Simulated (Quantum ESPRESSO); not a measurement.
A self-consistent single point of Fe (Im-3m, 1 atom in the cell) with Quantum ESPRESSO

Level of theory: PBE, PSlibrary PAW (PBE) pseudopotentials (plane waves; Quantum ESPRESSO).

Input as run:

```fortran
&control
 calculation = 'scf'
 prefix = 'run'
 outdir = './tmp'
 pseudo_dir = './'
 tprnfor = .true.
 tstress = .true.
/
&system
 ibrav = 3
 A = 2.9059860000
 nat = 1
 ntyp = 1
 ecutwfc = 55
 ecutrho = 330
 occupations = 'smearing'
 smearing = 'fd'
 degauss = 0.0073499
 nspin = 2
 starting_magnetization(1) = 0.500
/
&electrons
 conv_thr = 1.0d-9
 mixing_beta = 0.3
/
ATOMIC_SPECIES
Fe    55.8450  Fe.pbe-n-kjpaw_psl.1.0.0.UPF
ATOMIC_POSITIONS crystal
Fe    0.0000000000    0.0000000000    0.0000000000
K_POINTS automatic
13 13 13  0 0 0
```

The program printed (abridged):

```
     file Fe.pbe-n-kjpaw_psl.1.0.0.UPF: wavefunction(s)  4S 4P 3D renormalized
     G-vector sticks info
     --------------------
     sticks:   dense  smooth     PW     G-vecs:    dense   smooth      PW
     Sum         557     375    129                 8391     4585     887

     bravais-lattice index     =            3
     lattice parameter (alat)  =       5.4915  a.u.
     unit-cell volume          =      82.8032 (a.u.)^3
     number of atoms/cell      =            1
     number of atomic types    =            1
     number of electrons       =         8.00
     number of Kohn-Sham states=            8
     kinetic-energy cutoff     =      55.0000  Ry
     charge density cutoff     =     330.0000  Ry
     scf convergence threshold =      1.0E-09
     mixing beta               =       0.3000
     number of iterations used =            8  plain     mixing
     Exchange-correlation= SLA  PW   PBX  PBC
                           (   1   4   3   4   0   0   0)

     crystal axes: (cart. coord. in units of alat)
               a(1) = (   0.500000   0.500000   0.500000 )
               a(2) = (  -0.500000   0.500000   0.500000 )
               a(3) = (  -0.500000  -0.500000   0.500000 )

     reciprocal axes: (cart. coord. in units 2 pi/alat)
               b(1) = (  1.000000  0.000000  1.000000 )
               b(2) = ( -1.000000  1.000000  0.000000 )
               b(3) = (  0.000000 -1.000000  1.000000 )

     ./Fe.pbe-n-kjpaw_psl.1.0.0.UPF
     Pseudo is Projector augmented-wave + core cor, Zval =  8.0
     Shape of augmentation charge: PSQ
     Using radial grid of 1191 points,  6 beta functions with:
     Q(r) pseudized with 0 coefficients

     atomic species   valence    mass     pseudopotential
     Fe                8.00    55.84500     Fe( 1.00)

     Starting magnetic structure
     atomic species   magnetization
     Fe              0.500

     48 Sym. Ops., with inversion, found

   Cartesian axes

     site n.     atom                  positions (alat units)
         1        Fe     tau(   1) = (   0.0000000   0.0000000   0.0000000  )

     number of k points=    84  Fermi-Dirac smearing, width (Ry)=  0.0073
                       cart. coord. in units 2pi/alat
        k(    1) = (   0.0000000   0.0000000   0.0000000), wk =   0.0004552
        k(    2) = (   0.0000000  -0.0769231   0.0769231), wk =   0.0054620
        k(    3) = (   0.0000000  -0.1538462   0.1538462), wk =   0.0054620
   [... 81 lines left out ...]

     Dense  grid:     8391 G-vectors     FFT dimensions: (  27,  27,  27)

     Smooth grid:     4585 G-vectors     FFT dimensions: (  24,  24,  24)

     Initial potential from superposition of free atoms

     starting charge       7.9995, renormalised to       8.0000

     Self-consistent Calculation

     iteration #  1     ecut=    55.00 Ry     beta= 0.30
     Davidson diagonalization with overlap
     ethr =  1.00E-02,  avg # of iterations =  3.8

     Threshold (ethr) on eigenvalues was too large:
     Diagonalizing with lowered threshold

     Davidson diagonalization with overlap
     ethr =  7.99E-04,  avg # of iterations =  1.5

     total energy              =    -141.72184994 Ry
     estimated scf accuracy    <       0.07061421 Ry

     total magnetization       =     2.72 Bohr mag/cell
     absolute magnetization    =     2.72 Bohr mag/cell

     iteration #  2     ecut=    55.00 Ry     beta= 0.30
     Davidson diagonalization with overlap
     ethr =  8.83E-04,  avg # of iterations =  1.2

     total energy              =    -141.74444076 Ry
     estimated scf accuracy    <       0.00463198 Ry

     total magnetization       =     2.67 Bohr mag/cell
     absolute magnetization    =     2.67 Bohr mag/cell

     iteration #  3     ecut=    55.00 Ry     beta= 0.30
     Davidson diagonalization with overlap
     ethr =  5.79E-05,  avg # of iterations =  2.4

     total energy              =    -141.75695012 Ry
     estimated scf accuracy    <       0.00254691 Ry

     total magnetization       =     2.63 Bohr mag/cell
     absolute magnetization    =     2.64 Bohr mag/cell

   [... 6 blocks of this kind left out ...]

     iteration # 10     ecut=    55.00 Ry     beta= 0.30
     Davidson diagonalization with overlap
     ethr =  1.69E-08,  avg # of iterations =  1.7

     total energy              =    -141.76142653 Ry
     estimated scf accuracy    <       0.00000047 Ry

     total magnetization       =     2.33 Bohr mag/cell
     absolute magnetization    =     2.47 Bohr mag/cell

     iteration # 11     ecut=    55.00 Ry     beta= 0.30
     Davidson diagonalization with overlap
     ethr =  5.91E-09,  avg # of iterations =  1.7

     Magnetic moment per site  (integrated on atomic sphere of radius R)
     atom   1 (R=0.357)  charge=  6.4852  magn=  2.3901

     End of self-consistent calculation

     Number of k-points >= 100: set verbosity='high' to print the bands.

     the Fermi energy is    11.8894 ev

!    total energy              =    -141.76142669 Ry
     estimated scf accuracy    <          7.9E-10 Ry
     smearing contrib. (-TS)   =      -0.00277739 Ry
     internal energy E=F+TS    =    -141.75864930 Ry

     The total energy is F=E-TS. E is the sum of the following terms:
     one-electron contribution =       3.65070894 Ry
     hartree contribution      =       8.74943699 Ry
     xc contribution           =     -30.81469969 Ry
     ewald contribution        =     -42.41285472 Ry
     one-center paw contrib.   =     -80.93124082 Ry

     total magnetization       =     2.33 Bohr mag/cell
     absolute magnetization    =     2.47 Bohr mag/cell

     convergence has been achieved in  11 iterations

     Forces acting on atoms (cartesian axes, Ry/au):

     atom    1 type  1   force =     0.00000000    0.00000000    0.00000000

     Total force =     0.000000     Total SCF correction =     0.000000

          total   stress  (Ry/bohr**3)                   (kbar)     P=     -113.56
  -0.00077199  -0.00000000  -0.00000000         -113.56       -0.00       -0.00
   0.00000000  -0.00077199   0.00000000            0.00     -113.56        0.00
  -0.00000000   0.00000000  -0.00077199           -0.00        0.00     -113.56

   JOB DONE.
```

The run converged in 11 iterations.

The starting cell comes from a database of computed structures (which also holds hypothetical and non-ambient phases and stackings), without a prior relaxation at this level. Its lattice was rescaled by a random factor within 2.5 % of one. With one magnetic atom in the cell only a parallel order is possible. With a pressure of about -11 GPa the cell is away from its equilibrium volume at this level.
